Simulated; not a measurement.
A computed series for Co2N: pressure series

Take Co2N (space group Pnnm, No. 58; a = 4.2236 Å, b = 4.4831 Å, c = 2.7927 Å; non-magnetic) as the base.

Cell and atoms are relaxed at each pressure.

All numbers come from plane-wave PAW DFT at the PBEsol level (unnamed code 420 eV), no SOC.

Notes on the quantities. enthalpy: H = E + PV relative to the base's energy.

```json
[
 {"change": "base", "shortest interatomic distance": "1.848 Å", "density": "8.28 g/cm³", "enthalpy": "–"},
 {"change": "pressure −2 GPa", "shortest interatomic distance": "1.853 Å", "density": "8.22 g/cm³", "enthalpy": "-0.11 eV/atom"},
 {"change": "pressure −1 GPa", "shortest interatomic distance": "1.851 Å", "density": "8.25 g/cm³", "enthalpy": "-0.06 eV/atom"},
 {"change": "pressure 0.3 GPa", "shortest interatomic distance": "1.848 Å", "density": "8.29 g/cm³", "enthalpy": "+0.02 eV/atom"},
 {"change": "pressure 0.7 GPa", "shortest interatomic distance": "1.847 Å", "density": "8.30 g/cm³", "enthalpy": "+0.04 eV/atom"},
 {"change": "pressure 1.5 GPa", "shortest interatomic distance": "1.845 Å", "density": "8.33 g/cm³", "enthalpy": "+0.08 eV/atom"},
 {"change": "pressure 3 GPa", "shortest interatomic distance": "1.842 Å", "density": "8.37 g/cm³", "enthalpy": "+0.16 eV/atom"},
 {"change": "pressure 5 GPa", "shortest interatomic distance": "1.838 Å", "density": "8.43 g/cm³", "enthalpy": "+0.27 eV/atom"},
 {"change": "pressure 7.5 GPa", "shortest interatomic distance": "1.833 Å", "density": "8.50 g/cm³", "enthalpy": "+0.41 eV/atom"},
 {"change": "pressure 10 GPa", "shortest interatomic distance": "1.828 Å", "density": "8.56 g/cm³", "enthalpy": "+0.54 eV/atom"}
]
```

Load acts through the strain it causes; cell and atoms are relaxed under it. Whether these cells are dynamically stable was not tested. Competing high-pressure phases were not computed. Seeded moments were not kept for the base. The final runs are not spin-polarised.
